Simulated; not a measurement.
Starting structure for NH2 on the 1x1 (0001) surface of hexagonal WC (cut with top plane W), one in a 2x1 cell, started at the site 'bridge W-W (span 2.9 Å)'.

Host crystal: hexagonal WC, a metal or without a clear band gap (PBE).

```xyz
17
Lattice="5.8441 0.0000 0.0000 -1.4610 2.5306 0.0000 0.0000 0.0000 28.0000" Properties=species:S:1:pos:R:3 pbc="T T T"
W      0.0000     0.0000     9.7753
W      2.9221     0.0000     9.7753
C      1.4610     0.8435    11.1335
C      4.3831     0.8435    11.1335
W      0.0000     0.0000    12.5749
W      2.9221     0.0000    12.5749
C      1.4610     0.8435    14.0000
C      4.3831     0.8435    14.0000
W      0.0000     0.0000    15.4251
W      2.9221     0.0000    15.4251
C      1.4610     0.8435    16.8665
C      4.3831     0.8435    16.8665
W      0.0000     0.0000    18.2247
W      2.9221     0.0000    18.2247
N      2.1915     1.2653    20.0847
H      3.0115     1.2653    20.6647
H      1.3715     1.2653    20.6647
```

The numbers are results of PBE (plane waves to 420 eV, PAW), not measurements.

Slab: 17 atoms, 8.4 Å thick at the start under the adsorbate (thin: gaps and levels are the slab's own); k 6x12x1, smearing 0.1 eV, dipole-corrected; 6 atoms held, the rest relaxed; symmetry of the start imposed; no spin, no spin-orbit, no U, no dispersion correction. Held atoms (counted from 1): 1, 2, 3, 4, 5, 6.

Problem. Which atoms move most when this structure relaxes, how far, and what energy is gained?

Solution. the energy falls by 0.66 eV. At the end it is bonded to 2 W. In PBE it is, or lies within 0.03 eV of, the lowest of the starts that converged. Moves over a fifth of the largest (Å, atoms counted from 1):

```json
[
 {"atom": "H17", "Δx": "-0.20", "Δy": "-0.59", "Δz": "-0.28"},
 {"atom": "H16", "Δx": "-0.41", "Δy": "0.24", "Δz": "-0.11"},
 {"atom": "N15", "Δx": "-0.25", "Δy": "-0.14", "Δz": "-0.22"}
]
```

Path of the relaxation:

```
step  E − E_final (eV)  largest force component (eV/Å)
----  ----------------  ------------------------------
1                0.659                           3.123
2                0.210                           1.027
3                0.071                           0.655
4                0.028                           0.462
5                0.013                           0.421
6                0.008                           0.330
7                0.000                           0.029
8                0.000                           0.028
```
